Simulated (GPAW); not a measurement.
GPAW run on V3Si2Mo3 (R32, 8 atoms in the cell): self-consistent single point.

Level of theory: LDA (Perdew-Wang 92), GPAW PAW datasets LDA (gpaw-data 1.0.1) (plane waves; GPAW 25.7.0).

```
CELL_PARAMETERS angstrom
      3.38090     1.95197     2.75935
     -3.38090     1.95197     2.75935
      0.00000    -3.90393     2.75935
ATOMIC_POSITIONS crystal
  V  0.74874 0.00000 0.25126
  V  0.25126 0.74874 0.00000
  V  0.00000 0.25126 0.74874
  Si 0.24323 0.24323 0.24323
  Si 0.75677 0.75677 0.75677
  Mo 0.74950 0.50000 0.25050
  Mo 0.25050 0.74950 0.50000
  Mo 0.50000 0.25050 0.74950
```

Reference input (self-consistent single point, DFT LDA (Perdew-Wang 92), plane waves, GPAW PAW datasets LDA (gpaw-data 1.0.1)): mode = pw; ecut = 800 eV; xc = LDA; kpts = 4 4 4; mesh shift (steps) = 0 0 0; occupations.name = fermi-dirac; occupations.width = 0.136 eV; nbands = -12; convergence.forces = 0.001 eV/Å; symmetry.symmorphic = false; symmetry.tolerance = 0.0005; maxiter = 150. This run's input differs from it in these lines:

```diff
@@ -21,3 +21,3 @@
             kpts={'size': (4, 4, 4), 'gamma': True},
-            occupations=FermiDirac(0.136),
+            occupations=FermiDirac(0.03),
             nbands=-12,
```

The program printed (abridged):

```
     iter     time        total  log10-change:
                         energy   eigst   dens  force
iter:   1 --:--:--   -87.905469
iter:   2 --:--:--   -85.907067   -0.10  -1.19
iter:   3 --:--:--   -83.959600   -0.39  -1.25
iter:   4 --:--:--   -82.489035   -0.64  -1.35
iter:   5 --:--:--   -83.067984   -0.57  -1.57
iter:   6 --:--:--   -83.177883   -0.77  -1.75
iter:   7 --:--:--   -82.251009   -1.11  -1.66
iter:   8 --:--:--   -82.248876   -1.52  -2.10
iter:   9 --:--:--   -82.183159   -2.70  -2.22
iter:  10 --:--:--   -82.172285   -2.62  -2.38
iter:  11 --:--:--   -82.165259c  -2.65  -2.65
iter:  12 --:--:--   -82.164773c  -3.89  -2.96
   [... lines left out ...]
iter:  23 --:--:--   -82.163972c  -5.83  -3.99
iter:  24 --:--:--   -82.163976c  -6.41  -4.26c
iter:  25 --:--:--   -82.163978c  -7.55c -4.31c
iter:  26 --:--:--   -82.163979c  -6.50  -4.29c
iter:  27 --:--:--   -82.163977c  -6.35  -4.32c
iter:  28 --:--:--   -82.163977c  -6.97  -4.64c
iter:  29 --:--:--   -82.163976c  -7.10  -4.69c
iter:  30 --:--:--   -82.163975c  -7.35  -4.62c
iter:  31 --:--:--   -82.163981c  -6.11  -4.75c
iter:  32 --:--:--   -82.163976c  -6.75  -4.49c
iter:  33 --:--:--   -82.163976c  -7.02  -5.08c
iter:  34 --:--:--   -82.163976c  -8.30c -5.28c -2.36
iter:  35 --:--:--   -82.163976c  -8.79c -5.50c -3.27c
Converged after 35 iterations.

Dipole moment: (0.000000, 0.000000, -0.000000) |e|*Ang

Energy contributions relative to reference atoms: (reference = -423079.670983)

Kinetic:        -31.405118
Potential:      +18.703108
External:        +0.000000
XC:             -68.992525
Entropy (-ST):   -0.014243
Local:           -0.462319
SIC:             +0.000000
--------------------------
Free energy:    -82.171097
Extrapolated:   -82.163976

Showing only first 2 kpts
 Kpt  Band  Eigenvalues  Occupancy
  0    42     10.83627    2.00000
  0    43     10.83630    2.00000
  0    44     13.14109    0.00000
  0    45     13.15315    0.00000

  1    42     10.80406    2.00000
  1    43     11.06964    1.99999
  1    44     11.97300    0.00000
  1    45     12.53007    0.00000

Fermi level: 11.42768

No gap
   [... lines left out ...]
  2 V    -0.05033    0.08718    0.00000
  3 Si    0.00000    0.00000   -0.00055
  4 Si    0.00000   -0.00000    0.00055
  5 Mo   -0.06520   -0.11293    0.00000
  6 Mo    0.13039    0.00000    0.00000
  7 Mo   -0.06520    0.11293    0.00000

Stress tensor:
     0.055619    -0.000000     0.000000
    -0.000000     0.055619     0.000000
     0.000000     0.000000     0.054427
Stress (GPa, Voigt): [ 8.9112  8.9112  8.7201  0.      0.     -0.    ]
```

The run converged in 35 iterations. GPAW prints stress with tension positive. Against the reference run the free energy goes up by 15.5 meV/atom, the pressure goes from -8.69 to -8.85 GPa and the largest force goes from 0.067 to 0.130 eV/Å. Both runs use the same 4 4 4 mesh, which is coarse for a metal at a width of 0.03 eV, so the changes in force and pressure can hold mesh error as well as the effect of the smearing.

The starting cell comes from a database of computed structures (which also holds hypothetical and non-ambient phases and stackings), without a prior relaxation at this level. Spin polarisation is off. With a pressure of about -9 GPa the cell is away from its equilibrium volume at this level.

Cost on one core of a shared machine: roughly 2 min.
